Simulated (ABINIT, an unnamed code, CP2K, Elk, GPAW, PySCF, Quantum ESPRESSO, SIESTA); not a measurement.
**Code comparison for As (P-1, 2 atoms in the cell)**

Self-consistent single point, at a second geometry (lattice scaled by 0.98). First geometry:

```
CELL_PARAMETERS angstrom
      1.87741     1.08392     3.70434
     -1.87741     1.08392     3.70434
      0.00000    -2.16785     3.70434
ATOMIC_POSITIONS crystal
  As 0.21578 0.22546 0.22706
  As 0.78422 0.77454 0.77294
```

Shared settings, as the unnamed code writes them: kpoints.mp_grid.grid = 7 7 7; scf.occupations.method = fermi_dirac; scf.occupations.width = 0.0073 Ry. Potentials and cutoffs stand in the table.

| code | model | ΔF from the first geometry (meV/atom) | pressure (GPa) | largest force (eV/Å) | cutoff |
|---|---|---|---|---|---|
| ABINIT | PBE, PAW (JTH v2.0 PBE PAW) | 43.1 | 7.93 | 1.155 | 20 Ha |
| PySCF | PBE, Gaussian basis gth-dzvp-molopt-sr, GTH pseudopotentials gth-pbe, FFT density fitting with multigrid | 48.3 | – | – | grid 50 Ha |
| Elk | PBE, all-electron FP-LAPW, Elk's shipped species files, APW+lo basis with extra local orbitals | 40.6 | – | – | rgkmax 7.5 |
| GPAW | PBE, GPAW PAW datasets PBE (gpaw-data 1.0.1) | 44.5 | 8.15 | 1.204 | 600 eV |
| SIESTA | GGA PBE, numerical atomic orbitals DZP, PseudoDojo PBE standard norm-conserving potentials (rewritten from UPF to PSML) | 82.4 | 13.26 | 2.182 | grid 300 Ry |
| CP2K | PBE, GPW, DZVP-MOLOPT-SR-GTH basis, GTH-PBE potentials (GTH_POTENTIALS) | 48.3 | 8.63 | 1.336 | grid 400 Ry |
| unnamed code | PBE, PAW files | 42.4 | 7.81 | 1.131 | 30.9 Ry |
| Quantum ESPRESSO | PBE, SSSP 1.1.2 precision (PBE) pseudopotentials | 43.9 | 8.06 | 1.183 | 45 Ry |

A dash marks a value that a program does not give, or that is left out as unsure.

The spread over the programs that give each value: ΔF from the first geometry within 41.8 meV/atom; pressure within 5.45 GPa; largest force within 1.051 eV/Å.

PySCF, SIESTA and CP2K use small atom-centred bases, whose incompleteness enters pressures, forces and empty levels differently from a plane-wave cutoff. Elk treats all electrons, but the usual bases taken here (sphere radii, linearisation, local orbitals, empty states) were not tested for convergence, so the values are no reference for the others. The unnamed code's pressure is given at a fixed set of plane waves, as the other plane-wave codes print theirs; with its correction for the finite basis it is 7.84 GPa. In the pressure, SIESTA (by 5.26) lies more than 1 GPa from the median of the plane-wave programs. In the force vectors, SIESTA (by 1.029) and CP2K (by 0.169) lie more than 0.08 eV/Å from the median of the plane-wave programs.

The starting cell comes from a database of computed structures (which also holds hypothetical and non-ambient phases and stackings), without a prior relaxation at this level. Its atoms were displaced at random from the sites of space group no. 166. For this run, on top of that: lattice scaled by 0.98.

Left out of this page: FLEUR (unsound by tests on forces, stress, charge or solver warnings).

Keys are those of the unnamed code.
